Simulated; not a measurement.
Take Ta in the bcc (W type) structure (space group Im-3m, No. 229; a = 3.3205 Å; relaxed with 0.1 eV smearing) as the base. Axes: x, y, z lie along the cube axes.

Computed with PBE (plane waves to 420 eV, PAW, no spin-orbit coupling).

Strains are applied to the cell and any free atomic positions relax.

One change was made to it. Results:

The energy rises by 0.5 meV/atom; the shortest interatomic distance drops by 0.011 Å (2.876 Å → 2.865 Å).

Problem. Which of these changes matches the shifts?
A. tensor shear ε_xy = +0.57 %
B. tensor shear ε_xy = +2.00 %
C. tensor shear ε_xy = +1.43 %

Solution. A, tensor shear ε_xy = +0.57 %. For comparison, the energy relative to the base in the other runs: tensor shear ε_xy = +2.00 % gives +6.6 meV/atom; tensor shear ε_xy = +1.43 % gives +3.4 meV/atom.

No phonon test of stability was made. The final runs are not spin-polarised.

The program is a code for electronic structure.
